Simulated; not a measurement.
The parent structure is LiTaO₃ (space group R3c, No. 161).

```
CELL_PARAMETERS angstrom
      2.59549     1.49851     4.63811
     -2.59549     1.49851     4.63811
      0.00000    -2.99701     4.63811
ATOMIC_POSITIONS crystal
  Li 0.70591 0.70591 0.70591
  Li 0.20591 0.20591 0.20591
  Ta 0.98792 0.98792 0.98792
  Ta 0.48792 0.48792 0.48792
  O  0.62570 0.86899 0.26119
  O  0.86899 0.26119 0.62570
  O  0.26119 0.62570 0.86899
  O  0.76119 0.36899 0.12570
  O  0.36899 0.12570 0.76119
  O  0.12570 0.76119 0.36899
```

Cartesian axes are those of the cell as printed.

Level of theory: PBE (plane waves to 420 eV, PAW, without spin-orbit coupling), earlier PAW set.

Strains are applied to the cell and any free atomic positions relax; under biaxial strain the out-of-plane vector relaxes too.

One change was made to it. Results:

```tsv
quantity	base	after
energy relative to the base (free energy F)	0 meV/atom	+1.4 meV/atom
pressure (mean of the normal stresses, compression positive)	0.00 GPa	1.65 GPa
```

Problem. Which change produced these results?
A. biaxial strain −1.36 %, plane normal [001], relaxed out of plane
B. tensor shear ε_yz = −3.95 %
C. uniaxial strain ε_xx = −1.37 %

Solution. C, uniaxial strain ε_xx = −1.37 %. For comparison, the energy relative to the base in the other runs: biaxial strain −1.36 %, plane normal [001], relaxed out of plane gives +2.9 meV/atom; tensor shear ε_yz = −3.95 % gives +19 meV/atom.

Whether these cells are dynamically stable was not tested.

The program is an electronic-structure code.
